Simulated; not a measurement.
The parent structure is GaP in the zinc blende structure (space group F-43m, No. 216; a = 5.4385 Å).

The other end (x = 1) is InP in the zinc blende structure (space group F-43m, No. 216): 25.39 Å³/atom, gap 0.57 eV.

The values are results of PBEsol, scalar-relativistic without spin-orbit coupling, not measurements.

Base values:

```
Quantity                            Result
---------------------  -------------------
Valence-band top at Γ  0.00, 0.00, 0.00 eV
Band gap                           1.45 eV
```

It is then changed as follows: In replaces 25.0 % of the Ga, ordered in a cell of 8 atoms (starting symmetry Cm) and fully relaxed.

Tabulated Pauling electronegativity and covalent radius: Ga 1.81, 1.22 Å; In 1.78, 1.42 Å.

Starting cell:

```yaml
crystal:
  lattice:
    - [0.00000, -2.77750, -2.77750]
    - [-2.77750, -2.77750, 5.55500]
    - [-5.55500, 2.77750, -2.77750]
  atoms:
    - { symbol: P, position: [0.31250, 0.62500, 0.43750] }
    - { symbol: P, position: [0.81250, 0.62500, 0.93750] }
    - { symbol: P, position: [0.06250, 0.12500, 0.68750] }
    - { symbol: P, position: [0.56250, 0.12500, 0.18750] }
    - { symbol: In, position: [0.00000, 0.00000, 0.00000] }
    - { symbol: Ga, position: [0.50000, 0.00000, 0.50000] }
    - { symbol: Ga, position: [0.75000, 0.50000, 0.25000] }
    - { symbol: Ga, position: [0.25000, 0.50000, 0.75000] }
```

### Question
What happens to the deviation of the volume from the linear, valence-band top at Γ and band gap?

### Answer
The deviation of the volume from the linear (Vegard-type) interpolation amounts to -0.4 %; the valence-band top at Γ (three highest levels, from the VBM) goes from 0.00, 0.00, 0.00 eV to 0.00, -0.08, -0.13 eV; the band gap shrinks by 0.33 eV (1.45 eV → 1.12 eV).

These are small ordered cells, not random alloys; other orderings at the same x differ. Stability against distortions was not tested.
